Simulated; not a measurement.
Band structure of a (100) slab of Ca (cut from a parent of space group no. 225; 4 atoms in the cell).

```
Ca
1.0
    3.94341     0.00000     0.00000
   -3.94341     3.94341     0.00000
    0.00000     0.00000    24.36530
Ca
4
Direct
  0.98358   0.99994   0.44516
  0.01025   0.50275   0.32725
  0.00630   0.00273   0.67052
  0.99987   0.49457   0.55707
```

Method: PBE, PAW files (plane waves).

Settings: kpoints.mp_grid.grid = 6 4 1; hamiltonian.xc = pbe; hamiltonian.pseudopotentials = {kind: paw} (the program's default PAW files); scf.occupations.method = fermi_dirac; scf.occupations.width = 0.1 eV; kpoints.band_path.path = [[0.5, 0.0, 0.0], [0.0, 0.0, 0.0], [0.0, 0.5, 0.0], [0.5, 0.0, 0.0]]; kpoints.band_path.npoints = 8.

The starting cell comes from a database of computed structures (which also holds hypothetical and non-ambient phases and stackings), without a prior relaxation at this level. The slab is cut from that crystal, and its faces are unrelaxed. Its atoms were displaced at random.

Levels in eV from the Fermi level, bands 17 to 24:
```
point     17     18     19     20    21    22    23    24
-----  -----  -----  -----  -----  ----  ----  ----  ----
M      -0.29  -0.29   0.07   0.08  0.53  0.53  0.57  0.57
Γ      -3.78  -3.14  -2.17  -1.07  0.38  0.55  0.60  0.82
X      -1.40  -1.39  -0.99  -0.99  0.01  0.02  0.59  0.60
```

Bands cross the Fermi level along this path, so the cell is metallic at this level.

Keys are those of the program.
